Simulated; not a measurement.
A geometry from early in the relaxation of the (110) surface of rutile IrO2 in its 1x1 cell (cut with top plane 2 Ir + 2 O, bottom plane 2 Ir + 2 O), outermost plane spacing 1.23 Å in the ideal cut (one of several cuts of this face), with 1 Ir a cell over the bulk's ratio.

Host crystal: rutile IrO2, a metal or without a clear band gap (PBE).

```yaml
crystal:
  lattice:
    - [3.17991, 0.00000, 0.00000]
    - [0.00000, 6.40525, 0.00000]
    - [0.00000, 0.00000, 26.00000]
  atoms:
    - { symbol: Ir, position: [0.00000, 0.50000, 0.31523] }
    - { symbol: Ir, position: [0.50000, 0.00000, 0.31523] }
    - { symbol: O, position: [0.50000, 0.69157, 0.31523] }
    - { symbol: O, position: [0.50000, 0.30843, 0.31523] }
    - { symbol: O, position: [0.00000, 0.00000, 0.36243] }
    - { symbol: O, position: [0.00000, 0.50000, 0.39122] }
    - { symbol: Ir, position: [0.00000, 0.00000, 0.43841] }
    - { symbol: Ir, position: [0.50000, 0.50000, 0.43841] }
    - { symbol: O, position: [0.50000, 0.19157, 0.43841] }
    - { symbol: O, position: [0.50000, 0.80843, 0.43841] }
    - { symbol: O, position: [0.00000, 0.50000, 0.48561] }
    - { symbol: O, position: [0.00000, 0.00000, 0.51439] }
    - { symbol: Ir, position: [0.00000, 0.50000, 0.56159] }
    - { symbol: Ir, position: [0.50000, 0.00000, 0.56159] }
    - { symbol: O, position: [0.50000, 0.69157, 0.56159] }
    - { symbol: O, position: [0.50000, 0.30843, 0.56159] }
    - { symbol: O, position: [0.00000, 0.00000, 0.60878] }
    - { symbol: O, position: [0.00000, 0.50000, 0.63757] }
    - { symbol: Ir, position: [0.00000, 0.00000, 0.68477] }
    - { symbol: Ir, position: [0.50000, 0.50000, 0.68477] }
    - { symbol: O, position: [0.50000, 0.19157, 0.68477] }
    - { symbol: O, position: [0.50000, 0.80843, 0.68477] }
```

Set-up: 22 atoms, Ir8O14, 9.6 Å thick at the start (thin: gaps and levels are the slab's own); mesh 12x6x1; 0.1 eV smearing; dipole correction on; one frame; symmetry of the start imposed; no spin, no spin-orbit, no U.

Which of the free atoms feel forces over three tenths of the largest in PBE, and what are they?



```
atom  Fx (eV/Å)     Fy     Fz
----  ---------  -----  -----
O3         0.00   0.35  -1.04
O4         0.00  -0.35  -1.04
O21        0.00   0.35   1.04
O22        0.00  -0.35   1.04
Ir1        0.00   0.00   1.08
Ir19       0.00   0.00  -1.08
Ir2        0.00   0.00   1.07
Ir20       0.00   0.00  -1.07
O6         0.00   0.00   0.35
O17        0.00   0.00  -0.35
```
